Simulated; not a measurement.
Take a 14-atom supercell of CsBr in the CsCl type structure (space group Pm-3m, No. 221) at its relaxed geometry as the base.

```
CELL_PARAMETERS angstrom
      8.77795    -4.38897     0.00000
      0.00000     8.77795    -4.38897
     -4.38897     0.00000     8.77795
ATOMIC_POSITIONS crystal
  Cs 0.00000 0.00000 0.00000
  Cs 0.28571 0.14286 0.57143
  Cs 0.14286 0.57143 0.28571
  Cs 0.42857 0.71429 0.85714
  Cs 0.57143 0.28571 0.14286
  Cs 0.85714 0.42857 0.71429
  Cs 0.71429 0.85714 0.42857
  Br 0.50000 0.50000 0.50000
  Br 0.78571 0.64286 0.07143
  Br 0.64286 0.07143 0.78571
  Br 0.92857 0.21429 0.35714
  Br 0.07143 0.78571 0.64286
  Br 0.35714 0.92857 0.21429
  Br 0.21429 0.35714 0.92857
```

Calculations: DFT with PBE, PAW potentials and a 420 eV plane-wave cutoff, spin-orbit coupling left out.

Base values:

| Quantity | Value |
|---|---|
| Pressure | 0.0 GPa |
| Mean distance from the defect site to its nearest host atoms | 3.80 Å |

Now apply this change: one Cs atom is replaced by Ba, atoms relaxed at fixed cell, starting from a slightly rattled geometry.

Tabulated Pauling electronegativity and covalent radius: Cs 0.79, 2.44 Å; Ba 0.89, 2.15 Å.

Predict the new pressure.

The pressure goes from zero to -0.2 GPa.

What does the calculation give for the largest displacement of a host atom from its site in the perfect cell after the change?

The largest displacement of a host atom from its site in the perfect cell is 0.29 Å.

What does the calculation give for the mean distance from the defect site to its nearest host atoms after the change?

The mean distance from the defect site to its nearest host atoms drops by 0.24 Å, from 3.80 Å to 3.56 Å.

The magnetic state is the one reached from the starting moments; the real material's order can differ, and small cells can't hold many antiferromagnetic ones. In so small a cell the defect repeats every few ångströms: this is an ordered compound, not a dilute defect. A case with no gap was solved on a k-mesh chosen for an insulator, which is coarse for it. The defect cell is spin-polarised and ends with 0.6 μB, a fractional moment that hangs on the mesh and smearing.
